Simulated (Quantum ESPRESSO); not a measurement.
## Quantum ESPRESSO run on the (110) slab of GeTe (cut from a parent of space group no. 160; 6 atoms in the cell): self-consistent single point

Computed with PBE, PSlibrary ultrasoft (PBE) pseudopotentials (plane waves; Quantum ESPRESSO).

This input was run:

```fortran
&CONTROL
   calculation = 'scf',
   prefix = 'run',
   outdir = './tmp/',
   pseudo_dir = './',
   verbosity = 'high',
   tprnfor = .true.,
   tstress = .true.,
/
&SYSTEM
   ibrav = 0,
   celldm(1) = 11.5186536276,
   nat = 6,
   ntyp = 2,
   ecutwfc = 40,
   ecutrho = 240,
   occupations = 'smearing',
   smearing = 'fd',
   degauss = 0.0036749,
/
&ELECTRONS
   conv_thr = 1.0d-10,
   mixing_beta = 0.3,
   mixing_mode = 'local-TF',
/
ATOMIC_SPECIES
Ge    72.6300  Ge.pbe-n-rrkjus_psl.1.0.0.UPF
Te   127.6000  Te.pbe-n-rrkjus_psl.1.0.0.UPF
CELL_PARAMETERS {alat}
   1.0000000000     0.0000000000     0.0000000000
  -0.9502650273     0.7227682343     0.0000000000
   0.0000000000     0.0000000000     2.9861179127
ATOMIC_POSITIONS {bohr}
Ge    3.2109208567    6.1146122823   13.2280703537
Ge    8.6838077088    1.9519538106   17.1980289636
Ge    3.2109208567    6.1146122823   21.1679875735
Te   -2.0855596379    6.7231429989   13.2280703537
Te    3.3873272143    2.5604845272   17.1980289636
Te   -2.0855596379    6.7231429989   21.1679875735
K_POINTS {automatic}
3 3 1  0 0 0
```

Output (repeated stretches shortened):

```
     file Te.pbe-n-rrkjus_psl.1.0.0.UPF: wavefunction(s)  5S renormalized
     Message from routine setup:
     using ibrav=0 with symmetry is DISCOURAGED, use correct ibrav instead
     G-vector sticks info
     --------------------
     sticks:   dense  smooth     PW     G-vecs:    dense   smooth      PW
     Sum        1833    1221    355               207145   112779   17833

     bravais-lattice index     =            0
     lattice parameter (alat)  =      11.5187  a.u.
     unit-cell volume          =    3298.4596 (a.u.)^3
     number of atoms/cell      =            6
     number of atomic types    =            2
     number of electrons       =        30.00
     number of Kohn-Sham states=           19
     kinetic-energy cutoff     =      40.0000  Ry
     charge density cutoff     =     240.0000  Ry
     scf convergence threshold =      1.0E-10
     mixing beta               =       0.3000
     number of iterations used =            8  local-TF  mixing
     Exchange-correlation= PBE
                           (   1   4   3   4   0   0   0)

     crystal axes: (cart. coord. in units of alat)
               a(1) = (   1.000000   0.000000   0.000000 )
               a(2) = (  -0.950265   0.722768   0.000000 )
               a(3) = (   0.000000   0.000000   2.986118 )

     reciprocal axes: (cart. coord. in units 2 pi/alat)
               b(1) = (  1.000000  1.314758 -0.000000 )
               b(2) = (  0.000000  1.383569  0.000000 )
               b(3) = (  0.000000 -0.000000  0.334883 )

     ./Ge.pbe-n-rrkjus_psl.1.0.0.UPF
     Pseudo is Ultrasoft + core correction, Zval =  4.0
     Using radial grid of 1207 points,  4 beta functions with:
     Q(r) pseudized with 0 coefficients

     ./Te.pbe-n-rrkjus_psl.1.0.0.UPF
     Pseudo is Ultrasoft + core correction, Zval =  6.0
     Using radial grid of 1245 points,  6 beta functions with:
     Q(r) pseudized with 0 coefficients

   [... lines left out ...]
         1        Ge     tau(   1) = (  0.9766900  0.7344600  0.3845810  )
         2        Ge     tau(   2) = (  0.9766900  0.2344600  0.5000000  )
         3        Ge     tau(   3) = (  0.9766900  0.7344600  0.6154190  )
         4        Te     tau(   4) = (  0.5863310  0.8075540  0.3845810  )
         5        Te     tau(   5) = (  0.5863310  0.3075540  0.5000000  )
         6        Te     tau(   6) = (  0.5863310  0.8075540  0.6154190  )

     number of k points=     5  Fermi-Dirac smearing, width (Ry)=  0.0037
                       cart. coord. in units 2pi/alat
        k(    1) = (   0.0000000   0.0000000   0.0000000), wk =   0.2222222
        k(    2) = (   0.0000000   0.4611898   0.0000000), wk =   0.4444444
        k(    3) = (   0.3333333   0.4382525   0.0000000), wk =   0.4444444
        k(    4) = (   0.3333333   0.8994423   0.0000000), wk =   0.4444444
        k(    5) = (   0.3333333  -0.0229373   0.0000000), wk =   0.4444444

     Dense  grid:   207145 G-vectors     FFT dimensions: (  60,  72, 180)

     Smooth grid:   112779 G-vectors     FFT dimensions: (  48,  60, 144)

     Initial potential from superposition of free atoms

     starting charge      29.9971, renormalised to      30.0000

     negative rho (up, down):  1.386E-04 0.000E+00
     Self-consistent Calculation

     iteration #  1     ecut=    40.00 Ry     beta= 0.30
     Davidson diagonalization with overlap

---- Real-time Memory Report at c_bands before calling an iterative solver
           732 MiB given to the printing process from OS
           163 MiB allocation reported by mallinfo(arena+hblkhd)
------------------
     ethr =  1.00E-02,  avg # of iterations =  2.0

     Threshold (ethr) on eigenvalues was too large:
     Diagonalizing with lowered threshold

     Davidson diagonalization with overlap

---- Real-time Memory Report at c_bands before calling an iterative solver
           784 MiB given to the printing process from OS
           192 MiB allocation reported by mallinfo(arena+hblkhd)
------------------
     ethr =  5.75E-04,  avg # of iterations =  2.0

     negative rho (up, down):  1.593E-06 0.000E+00

     total energy              =    -120.84727609 Ry
     estimated scf accuracy    <       0.16730927 Ry

     iteration #  2     ecut=    40.00 Ry     beta= 0.30
     Davidson diagonalization with overlap

   [... lines left out ...]
     estimated scf accuracy    <       0.01312055 Ry

   [... 15 blocks of this kind left out ...]

     iteration # 19     ecut=    40.00 Ry     beta= 0.30
     Davidson diagonalization with overlap

---- Real-time Memory Report at c_bands before calling an iterative solver
           840 MiB given to the printing process from OS
           235 MiB allocation reported by mallinfo(arena+hblkhd)
------------------
     ethr =  1.42E-12,  avg # of iterations =  3.4

     negative rho (up, down):  1.111E-04 0.000E+00

     total energy              =    -120.83656229 Ry
     estimated scf accuracy    <          2.0E-10 Ry

     iteration # 20     ecut=    40.00 Ry     beta= 0.30
     Davidson diagonalization with overlap

---- Real-time Memory Report at c_bands before calling an iterative solver
           840 MiB given to the printing process from OS
           235 MiB allocation reported by mallinfo(arena+hblkhd)
------------------
     ethr =  6.71E-13,  avg # of iterations =  2.4

     negative rho (up, down):  1.095E-04 0.000E+00
     End of self-consistent calculation

          k = 0.0000 0.0000 0.0000 ( 14139 PWs)   bands (ev):

   -13.3408 -11.7481 -11.5367  -8.7956  -8.6414  -6.7393  -5.5219  -4.4453
    -3.7318  -3.4454  -3.1189  -2.3301  -2.1782  -1.7271  -1.4331  -0.1983
    -0.0886   0.9739   1.4500

     occupation numbers
     1.0000   1.0000   1.0000   1.0000   1.0000   1.0000   1.0000   1.0000
     1.0000   1.0000   1.0000   1.0000   1.0000   1.0000   0.9999   0.0000
     0.0000   0.0000   0.0000

          k = 0.0000 0.4612 0.0000 ( 14105 PWs)   bands (ev):

   -12.8342 -11.6377 -11.5354  -8.8015  -8.3562  -7.6748  -5.1179  -4.7455
    -4.6282  -3.9753  -3.6776  -3.0641  -2.7786  -2.0608  -1.7449  -0.1295
     0.2805   1.1983   1.5268

     occupation numbers
     1.0000   1.0000   1.0000   1.0000   1.0000   1.0000   1.0000   1.0000
     1.0000   1.0000   1.0000   1.0000   1.0000   1.0000   1.0000   0.0000
     0.0000   0.0000   0.0000

   [... 3 blocks of this kind left out ...]

     the Fermi energy is    -0.9531 ev

!    total energy              =    -120.83656229 Ry
     estimated scf accuracy    <          5.6E-11 Ry
     smearing contrib. (-TS)   =      -0.00009166 Ry
     internal energy E=F+TS    =    -120.83647063 Ry

     The total energy is F=E-TS. E is the sum of the following terms:
     one-electron contribution =    -274.92166965 Ry
     hartree contribution      =     143.88843416 Ry
     xc contribution           =     -68.89303921 Ry
     ewald contribution        =      79.08980408 Ry

     convergence has been achieved in  20 iterations

     negative rho (up, down):  1.095E-04 0.000E+00

     Forces acting on atoms (cartesian axes, Ry/au):

     atom    1 type  1   force =    -0.02773154    0.01644097    0.01279540
     atom    2 type  1   force =     0.02070702    0.01689371    0.00000000
     atom    3 type  1   force =    -0.02773154    0.01644097   -0.01279540
     atom    4 type  2   force =     0.02414232   -0.01369154    0.00151880
     atom    5 type  2   force =    -0.01352858   -0.02239258    0.00000000
     atom    6 type  2   force =     0.02414232   -0.01369154   -0.00151880

     Total force =     0.073144     Total SCF correction =     0.000005

     negative rho (up, down):  1.095E-04 0.000E+00
          total   stress  (Ry/bohr**3)                   (kbar)     P=      -10.47
  -0.00013678   0.00000491   0.00000000          -20.12        0.72        0.00
   0.00000491  -0.00004215   0.00000000            0.72       -6.20        0.00
   0.00000000   0.00000000  -0.00003462            0.00        0.00       -5.09

   JOB DONE.
```

The run converged in 20 iterations.

The starting cell comes from a database of computed structures (which also holds hypothetical and non-ambient phases and stackings), without a prior relaxation at this level. The slab is cut from that crystal, and its faces are unrelaxed. Its lattice was rescaled by up to half a per cent. Spin polarisation is off, though cut faces can carry moments; a gap of a slab can lie between surface states.

Cost on one core of a shared machine: roughly 3 min.
